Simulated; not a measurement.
The parent structure is GaN in the wurtzite structure (space group P6_3mc, No. 186; a = 3.183 Å, c = 5.185 Å).

Perturbation: P replaces 50.0 % of the N, ordered in a cell of 8 atoms (starting symmetry Pmc2_1) and fully relaxed.

The other end (x = 1) is GaP in the wurtzite structure (space group P6_3mc, No. 186; a model cell, its experimental status unchecked): 20.10 Å³/atom, gap 1.29 eV (both with PBEsol, which underestimates gaps); this end may not be an ambient phase.

Levels (PAW): PBEsol (420 eV, without spin-orbit coupling); r2SCAN (500 eV, no spin-orbit coupling); HSE06 (420 eV, without spin-orbit coupling).

One geometry, relaxed with PBEsol, under each level:

| level | band gap | pressure |
|---|---|---|
| PBEsol | 0.13 eV | 0.00 GPa |
| r2SCAN | 0.53 eV | 0.58 GPa |
| HSE06 | (withheld) | – |

Give the withheld HSE06 results.


- HSE06, band gap: 1.03 eV

Single points use the geometry relaxed with PBEsol. Their cutoffs differ, which shifts pressures a little. HSE06 was sampled on its mesh, a few special points and the semilocal edge points, so its gap is an upper bound. Each cell is one ordered arrangement of few atoms, which overstates ordering effects compared with a random alloy. No phonon test of stability was made. This is not the structure that GaP has at room temperature and ambient pressure. The zero or small gap of Ga2PN can change with the level of theory.
